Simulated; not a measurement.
Surface energy of the (111) surface of tetragonal PbTiO3 in its 1x1 cell (cut with top plane Ti, bottom plane Pb), relaxed from an ideal cut (the real face may reconstruct), with unlike faces, outermost plane spacing 0.86 Å in the ideal cut, from a spin-polarised start, worked from total energies, which count from the potentials' own zero.

Calculation: PBE (plane waves to 420 eV, PAW).

Set-up: 25 atoms, O15Pb5Ti5, 10.8 Å thick at the start; mesh 5x5x1; 0.025 eV smearing; dipole correction on; all atoms relaxed; symmetry of the start imposed; spin-polarised from one start with parallel moments (other orders not tried), no spin-orbit, no U. The starting moment vanished. The slab is cut from PBE's own bulk cell, which this functional stretches far too much along the tetragonal axis. The face is polar, so the result can depend on the slab's thickness.

```json
[
 {"quantity": "slab, O15Pb5Ti5", "value": "-80558.8162 eV"},
 {"quantity": "bulk cell, O3PbTi, on the slab's in-plane mesh", "value": "-16112.5568 eV"},
 {"quantity": "area of one face", "value": "29.848 Å²"}
]
```

Problem. What surface energy follows, as the mean over the slab's two faces?

Solution. the slab holds N = 5 bulk cells, so E(slab) − N·E(bulk) = 3.968 eV. Divided by 2A = 59.70 Å² this is 66.5 meV/Å², and with 1 eV/Å² = 16.02 J/m², γ = 1.06 J/m².
